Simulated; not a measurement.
Input and output of a self-consistent single point for HfPd (Pm-3m, 2 atoms in the cell) (unnamed code).

Method: PBEsol with spin-orbit coupling, PAW files made with PBE (plane waves; the unnamed code).

```
HfPd
1.0
    3.30558     0.00000     0.00000
    0.00000     3.30558     0.00000
    0.00000     0.00000     3.30558
Hf Pd
1 1
Direct
  0.00000   0.00000   0.00000
  0.50000   0.50000   0.50000
```

Reference input (self-consistent single point, DFT, PBEsol, plane waves, PAW files made with PBE): basis.ecutwfc = 420 eV; kpoints.mp_grid.grid = 10 10 10; hamiltonian.xc = pbesol; hamiltonian.pseudopotentials = {kind: paw} (the program's default PAW files); scf.occupations.method = gaussian; scf.occupations.width = 0.2 eV. This run's input differs from it in these lines:

Unnamed-code input:
```diff
@@ -14,3 +14,6 @@
   xc: pbesol
-  pseudopotentials: { paw: { folder: ./paw }, kind: paw }
+  pseudopotentials: { paw: { folder: ./paw }, kind: paw_fr }
+magnetization:
+  noncollinear: true
+  spin_orbit: true
 scf:
```

Output, abridged:

```
SCF iter   1: F=—  HF=-22547.277623 eV  |F-HF|=—  |Δ(HF+E_count)|=         —  Δρ=5.57e-1  dr2=1.99e2  dr2_m=0.00e0 (ungated)  ethr=3.10e-3  |M|=0.00e0 ∫|m|=0.00e0 μB  |m|>n=0.0e0 m-floor=0.0e0 τ_xc=0.0e0  β_m=0.30  ⟨swp⟩=6.7  Hψ=6624  notcnv=0
all-band conjugate gradients solve this SCF's bands
preconditioner: auto → Kerker (q_TF=auto, 2.820 Å⁻¹)
spin=Noncollinear: Kerker preconditioning applied to the charge; magnetization (m_x, m_y, m_z) channels mix plain (no charge-response kernel on spin).
   [... lines left out ...]
SCF iter   9: F=—  HF=-22527.027572 eV  |F-HF|=—  |Δ(HF+E_count)|=   2.07e-6  Δρ=4.77e-5  dr2=1.80e-6  dr2_m=0.00e0 (ungated)  ethr=4.33e-8  |M|=0.00e0 ∫|m|=0.00e0 μB  |m|>n=0.0e0 m-floor=0.0e0 τ_xc=0.0e0  β_m=0.98  ⟨swp⟩=1.8  Hψ=1579  notcnv=0  defer=128
SCF iter  10: F=-22527.027572 eV  HF=-22527.027572 eV  |F-HF|=2.31e-8  |Δ(HF+E_count)|=   3.56e-7  Δρ=8.37e-6  dr2=3.23e-8  dr2_m=0.00e0 (ungated)  ethr=2.27e-10  |M|=0.00e0 ∫|m|=0.00e0 μB  |m|>n=0.0e0 m-floor=0.0e0 τ_xc=0.0e0  ⟨swp⟩=10.3  Hψ=8226  notcnv=0
SCF 1 converged in 10 iterations: F = -22527.027572 eV  dr2 = 3.23e-8
Magnetization: |M| = 0.0000 μB,  M = (+0.0000, +0.0000, +0.0000) μB
Absolute magnetization: 0.0000 μB (∫|m|)
  site 0: m = (+0.0000, +0.0000, +0.0000) μB, |m| = 0.0000 μB  (R = 1.18 Å)
  site 1: m = (+0.0000, +0.0000, +0.0000) μB, |m| = 0.0000 μB  (R = 1.18 Å)
Free energy (F): -22527.027572 eV
Internal energy: -22526.996769 eV  (E = F + TS)
E sigma→0 (E₀):  -22527.012171 eV
Entropy (-TS):   -0.030803 eV (-15.401 meV/atom)
Fermi energy:    19.834212 eV
--- Forces (eV/Å), atoms counted from 1 ---
  atom   1  Hf    -0.00000000     0.00000000     0.00000000
  atom   2  Pd     0.00000000    -0.00000000     0.00000000
--- Stress (GPa, compression-positive) ---
       -3.321433       0.000000       0.000000
       -0.000000      -3.321433       0.000000
        0.000000       0.000000      -3.321433
  P = ⅓ Tr σ = -3.3214 GPa (-33.214 kbar)
  The stress holds the Pulay correction. Without it, at fixed plane waves, as pw.x and ABINIT print it: P = -3.4113 GPa
```

The run converged in 10 iterations. Against the reference run the pressure goes from -3.04 to -3.32 GPa.

The starting cell comes from a database of computed structures (which also holds hypothetical and non-ambient phases and stackings), without a prior relaxation at this level. With a pressure of about -3 GPa the cell is away from its equilibrium volume at this level. The unnamed code's pressure includes its estimate of the finite-basis (Pulay) stress.
